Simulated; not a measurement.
Starting geometry of a relaxation of a model of amorphous In$_{9}$Ga$_{9}$Zn$_{9}$O$_{38}$Hf, as a machine-learned potential (CHGNet) left it. It is a model cell: composition and starting density were chosen by hand, and all elements were melted together.

```yaml
crystal:
  lattice:
    - [9.40941, 0.00000, 0.00000]
    - [0.00000, 9.40941, 0.00000]
    - [0.00000, 0.00000, 9.40941]
  atoms:
    - { symbol: In, position: [0.16461, 0.10419, 0.41831] }
    - { symbol: In, position: [0.35499, 0.40484, 0.50829] }
    - { symbol: In, position: [0.20075, 0.74340, 0.08146] }
    - { symbol: In, position: [0.62257, 0.13873, 0.96071] }
    - { symbol: In, position: [0.23395, 0.47836, 0.86736] }
    - { symbol: In, position: [0.78890, 0.25681, 0.31612] }
    - { symbol: In, position: [0.51267, 0.79128, 0.76268] }
    - { symbol: In, position: [0.68836, 0.59927, 0.49796] }
    - { symbol: In, position: [0.89088, 0.35872, 0.95987] }
    - { symbol: Ga, position: [0.36840, 0.14986, 0.76600] }
    - { symbol: Ga, position: [0.99756, 0.37066, 0.58840] }
    - { symbol: Ga, position: [0.38604, 0.79397, 0.39578] }
    - { symbol: Ga, position: [0.44877, 0.18230, 0.27854] }
    - { symbol: Ga, position: [0.09925, 0.70825, 0.42482] }
    - { symbol: Ga, position: [0.20958, 0.13314, 0.02810] }
    - { symbol: Ga, position: [0.85747, 0.61776, 0.17864] }
    - { symbol: Ga, position: [0.93599, 0.99799, 0.13998] }
    - { symbol: Ga, position: [0.96638, 0.08086, 0.79174] }
    - { symbol: Zn, position: [0.53338, 0.02461, 0.53032] }
    - { symbol: Zn, position: [0.18169, 0.89934, 0.72005] }
    - { symbol: Zn, position: [0.77326, 0.81641, 0.95445] }
    - { symbol: Zn, position: [0.58641, 0.87043, 0.17706] }
    - { symbol: Zn, position: [0.69663, 0.26761, 0.62772] }
    - { symbol: Zn, position: [0.46112, 0.54069, 0.19055] }
    - { symbol: Zn, position: [0.12942, 0.39050, 0.20595] }
    - { symbol: Zn, position: [0.87737, 0.96008, 0.49527] }
    - { symbol: Zn, position: [0.58384, 0.48768, 0.80931] }
    - { symbol: O, position: [0.04326, 0.02764, 0.60170] }
    - { symbol: O, position: [0.80678, 0.84827, 0.15923] }
    - { symbol: O, position: [0.42233, 0.60883, 0.84828] }
    - { symbol: O, position: [0.15957, 0.07734, 0.84019] }
    - { symbol: O, position: [0.13935, 0.73891, 0.85244] }
    - { symbol: O, position: [0.68354, 0.61585, 0.27308] }
    - { symbol: O, position: [0.89887, 0.26104, 0.73287] }
    - { symbol: O, position: [0.12380, 0.95419, 0.09688] }
    - { symbol: O, position: [0.05291, 0.51084, 0.71345] }
    - { symbol: O, position: [0.57345, 0.14098, 0.73682] }
    - { symbol: O, position: [0.58550, 0.89823, 0.95750] }
    - { symbol: O, position: [0.39543, 0.15834, 0.96556] }
    - { symbol: O, position: [0.37766, 0.17165, 0.47864] }
    - { symbol: O, position: [0.29582, 0.32864, 0.71479] }
    - { symbol: O, position: [0.04136, 0.67107, 0.23956] }
    - { symbol: O, position: [0.20451, 0.87826, 0.41511] }
    - { symbol: O, position: [0.82723, 0.40564, 0.48768] }
    - { symbol: O, position: [0.56560, 0.43888, 0.60374] }
    - { symbol: O, position: [0.72077, 0.65522, 0.72877] }
    - { symbol: O, position: [0.40784, 0.74069, 0.19709] }
    - { symbol: O, position: [0.88592, 0.89457, 0.79793] }
    - { symbol: O, position: [0.27587, 0.61957, 0.46224] }
    - { symbol: O, position: [0.67363, 0.36274, 0.93920] }
    - { symbol: O, position: [0.48095, 0.97153, 0.32447] }
    - { symbol: O, position: [0.12603, 0.33907, 0.44211] }
    - { symbol: O, position: [0.26149, 0.52331, 0.09212] }
    - { symbol: O, position: [0.47421, 0.38350, 0.31253] }
    - { symbol: O, position: [0.72612, 0.10372, 0.48918] }
    - { symbol: O, position: [0.54019, 0.77882, 0.53059] }
    - { symbol: O, position: [0.95091, 0.08882, 0.31391] }
    - { symbol: O, position: [0.62994, 0.16686, 0.18579] }
    - { symbol: O, position: [0.90637, 0.40973, 0.18744] }
    - { symbol: O, position: [0.87770, 0.61930, 0.97045] }
    - { symbol: O, position: [0.10747, 0.31691, 0.98855] }
    - { symbol: O, position: [0.86806, 0.11467, 0.98643] }
    - { symbol: O, position: [0.37660, 0.95479, 0.69128] }
    - { symbol: O, position: [0.24966, 0.19427, 0.21798] }
    - { symbol: O, position: [0.93387, 0.73970, 0.53410] }
    - { symbol: Hf, position: [0.93738, 0.68659, 0.76156] }
```

Calculation: PBE, scalar-relativistic without spin-orbit coupling (plane waves to 420 eV, PAW). Sampling: the zone centre alone; Fermi-Dirac width 0.02 eV; no spin polarisation. The cell may change its volume and shape.

Cut-offs for bonds: In-In 3.12 Å, In-Ga 2.90 Å, In-Zn 2.90 Å, In-O 2.62 Å, In-Hf 3.23 Å, Ga-Ga 2.68 Å, Ga-Zn 2.68 Å, Ga-O 2.42 Å, Ga-Hf 3.01 Å, Zn-Zn 2.68 Å, Zn-O 2.58 Å, Zn-Hf 3.01 Å, O-O 1.58 Å, O-Hf 2.65 Å, Hf-Hf 3.34 Å. Two cations that share two anions don't count as bonded, nor two that share one unless they lie closer than In-In 3.04 Å, In-Ga 2.82 Å, In-Zn 2.82 Å, In-Hf 3.15 Å, Ga-Ga 2.61 Å, Ga-Zn 2.61 Å, Ga-Hf 2.93 Å, Zn-Zn 2.61 Å, Zn-Hf 2.93 Å, Hf-Hf 3.25 Å.

Problem. What does the relaxation do?

Solution. The energy falls by 16 meV/atom in 12 steps, and the largest force component goes from 0.27 to 0.029 eV/Å. The calculation finished and met its thresholds. The volume changes by +1.1 %, to 842.0 Å³ (the energy change holds a step of up to some meV/atom where a fresh plane-wave basis is taken at the new cell). Stress components of up to 0.1 GPa stay. Mean coordination at one set of cut-offs (metal atoms count anions alone where O, N, F or Cl are present): In 5.56 to 5.56, Ga 4.67 to 4.67, Zn 4.44 to 4.44, O 3.63 to 3.63, Hf 6.00 to 6.00.

Problem. How do the atoms move (Å, apart from the cell's own change and a common shift)?

Solution. 
```
atom     dx     dy     dz
----  -----  -----  -----
Zn21   0.17   0.31   0.03
Zn22   0.00  -0.33   0.00
Zn24  -0.26  -0.11  -0.04
Zn27  -0.12  -0.19  -0.16
Zn19   0.07  -0.19  -0.18
O42    0.07  -0.19   0.08
O33    0.02   0.21  -0.01
O37    0.07  -0.02   0.20
O51    0.00  -0.08  -0.19
O29    0.19   0.01  -0.01
O47   -0.15  -0.07  -0.01
Zn25  -0.09   0.06  -0.12
O38    0.05  -0.14   0.07
O48   -0.01   0.12  -0.11
Ga10   0.10  -0.07   0.10
In7    0.11  -0.04   0.11
Zn26   0.10   0.08   0.08
O53   -0.07  -0.02  -0.13
In4    0.01   0.04   0.14
O41    0.13   0.02   0.05
Ga17   0.05   0.06   0.11
In6   -0.10   0.09   0.01
O65    0.06   0.12  -0.02
O40    0.05  -0.11  -0.04
In5   -0.01   0.08  -0.10
Zn23  -0.01  -0.12   0.04
O28    0.09   0.07   0.04
O35    0.03   0.04   0.11
Zn20   0.07   0.00   0.09
In3   -0.11  -0.01   0.00
O45   -0.01  -0.04  -0.10
O63    0.03   0.00   0.11
Ga12  -0.07   0.00  -0.09
O52    0.01   0.00   0.10
O56   -0.10   0.01  -0.02
O44   -0.01   0.05  -0.09
O46    0.01   0.00  -0.10
O61   -0.06   0.06  -0.06
O39    0.00  -0.05   0.09
O36   -0.07   0.02  -0.06
In2    0.01  -0.10  -0.01
In9   -0.06   0.07  -0.01
Ga18   0.07   0.05   0.03
Hf66  -0.06   0.05  -0.04
O50   -0.04   0.05   0.06
O54    0.05  -0.07   0.01
O34   -0.06   0.06  -0.02
O43   -0.05   0.03  -0.06
O31    0.04  -0.01   0.08
O64   -0.03   0.07   0.00
O32   -0.04  -0.07   0.00
O57   -0.02   0.06   0.04
Ga16   0.04   0.06   0.01
O59   -0.06   0.01  -0.04
O60    0.04   0.07   0.00
O30    0.02  -0.06  -0.04
Ga13  -0.02  -0.06  -0.04
In8   -0.06   0.03  -0.03
O55   -0.05  -0.01   0.04
O58    0.02   0.02   0.06
O49    0.04  -0.03   0.02
In1    0.01   0.05   0.01
Ga11  -0.05   0.02  -0.02
Ga15  -0.01   0.04   0.03
Ga14   0.02   0.01   0.02
O62    0.01   0.00   0.01
```
